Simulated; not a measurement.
The reference is Cu in the fcc (Cu type) structure (space group Fm-3m, No. 225; relaxed with 0.1 eV smearing).

```
Cu
1.0
    0.00000     1.75918     1.75918
    1.75918     0.00000     1.75918
    1.75918     1.75918     0.00000
Cu
1
Cartesian
  0.00000   0.00000   0.00000
```

Cartesian axes are those of the cell as printed.

Computed with LDA, PAW, 420 eV (no SOC).

Before the change:

| Quantity | Value |
|---|---|
| Pressure | 0.0 GPa |
| Shortest interatomic distance | 2.488 Å |

It is then changed as follows: a pure shear with ε_xy = ε_yx = 0.0143; the atoms relax in the strained cell.

Task: How does this affect the energy relative to the base?

Result: The energy goes up by 2.8 meV/atom.

Task: What does the calculation give for the pressure after the change?

Result: The pressure (mean of the normal stresses, compression positive) goes from zero to 0.2 GPa.

Task: Estimate the effect on the shortest interatomic distance.

Result: The shortest interatomic distance shrinks by 0.036 Å to 2.452 Å.

Whether these cells are dynamically stable was not tested. The final runs are not spin-polarised.
